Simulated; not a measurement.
Consider a (001) superlattice of 4 unit cells of BaZrO3 and 4 of LaScO3 (both in the cubic perovskite type), in-plane lattice that of BaZrO3; the first cation plane of LaScO3 is replaced by that of BaZrO3, so both interfaces are alike; the cell holds Ba5O24Zr4Sc4La3 (LaScO3 held in this type, which need not be the stable form; untilted and non-polar, as the cell's symmetry holds it, where a distortion can lie lower).

Level of theory: PBE (plane waves to 420 eV, PAW). Spin–orbit coupling is left out. Its k-point mesh 9×9×1, Fermi–Dirac width 0.05 eV.

Question: Predict its period and gap.

Answer: period: 33.21 Å
in-plane lattice vector: 4.227 Å
strain of bulk LaScO3 held on this lattice, in plane and along the normal: +3.84 %, then -1.64 %
PBE gap of the superlattice by band count: none or nearly none, so that it is metallic at this level
band offsets: not given, since the middle of a layer isn't like its bulk (the averaged potential bends, or planes rumple or pair)
